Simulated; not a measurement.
End structure of SiH3 on the 1x1 (111) surface of fcc Au (the real clean face reconstructs), one in a 2x2 cell, started at the site 'top Au':

```xyz
20
Lattice="5.8792 0.0000 0.0000 -2.9396 5.0915 0.0000 0.0000 0.0000 26.5000" Properties=species:S:1:pos:R:3 pbc="T T T"
Au     0.0000     1.6972     9.6496
Au    -1.4698     4.2429     9.6496
Au     2.9396     1.6972     9.6496
Au     1.4698     4.2429     9.6496
Au     1.4698     0.8486    12.0651
Au     0.0000     3.3943    12.0651
Au     4.4094     0.8486    12.0651
Au     2.9396     3.3943    12.0651
Au     0.0005     0.0153    14.4518
Au    -1.4568     2.5377    14.4518
Au     2.9396     0.0000    14.4274
Au     1.4563     2.5385    14.4518
Au     0.0000     1.6972    17.0447
Au    -1.4682     4.2438    16.8207
Au     2.9396     1.6953    16.8207
Au     1.4682     4.2439    16.8207
Si     0.0000     1.6972    19.4373
H      1.3981     1.6967    19.9632
H     -0.6987     2.9082    19.9632
H     -0.6995     0.4866    19.9632
```

Set-up: 20 atoms, 7.2 Å thick at the start under the adsorbate (thin: gaps and levels are the slab's own); mesh 6x6x1; 0.1 eV smearing; dipole correction on; 8 atoms held, the rest relaxed; start symmetry kept, larger cells not searched; spin-polarised, no spin-orbit, no U, no dispersion correction. The starting moment vanished. At the end it is bonded to Au. In PBE it is, or lies within 0.03 eV of, the lowest of the starts that converged.

A negative adsorption energy means that the adsorbate is more stable on the surface than in its reference.

Question: Give the change of the step from the bottom to the top vacuum level, against the clean slab at the level PBE.

Answer: -0.19 eV

Question: What is the computed change of the work function (PBE)?

Answer: -0.17 eV

Question: What is the computed adsorption energy against SiH4(g) − ½ H2(g) (PBE)?

Answer: -0.15 eV

Question: What is the computed work function of the top face (PBE)?

Answer: 4.95 eV
